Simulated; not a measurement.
The reference is PbTiO3 (space group P4mm, No. 99).

```yaml
crystal:
  lattice:
    - [3.84192, 0.00000, 0.00000]
    - [0.00000, 3.84192, 0.00000]
    - [0.00000, 0.00000, 4.48707]
  atoms:
    - { symbol: Ti, position: [0.50000, 0.50000, 0.47506] }
    - { symbol: Pb, position: [0.00000, 0.00000, 0.02361] }
    - { symbol: O, position: [0.50000, 0.50000, 0.86311] }
    - { symbol: O, position: [0.50000, 0.00000, 0.37211] }
    - { symbol: O, position: [0.00000, 0.50000, 0.37211] }
```

Cartesian axes are those of the cell as printed.

Computed with r2SCAN, spin-orbit coupling left out.

Strains are applied to the cell and any free atomic positions relax; under biaxial strain the out-of-plane vector relaxes too.

One change was made to it. Results:

The gap character changes from indirect, X → Z to indirect, X → Γ; the band gap increases by 0.20 eV (2.15 eV → 2.35 eV); the pressure (mean of the normal stresses, compression positive) shrinks by 10.80 GPa (-0.01 GPa → -10.81 GPa).

Task: What was done to the base?
A. uniaxial strain ε_yy = −1.13 %
B. biaxial strain +1.67 %, plane normal [001], relaxed out of plane
C. isotropic strain +5.83 %

Result: C, isotropic strain +5.83 %. For comparison, the band gap in the other runs: biaxial strain +1.67 %, plane normal [001], relaxed out of plane gives 2.11 eV; uniaxial strain ε_yy = −1.13 % gives 2.12 eV.

Spin-orbit coupling, missing from the scalar runs, can matter with Pb. Whether these cells are dynamically stable was not tested. All final runs are without spin polarisation. Labels are those of the standard path for the cell's own space group.
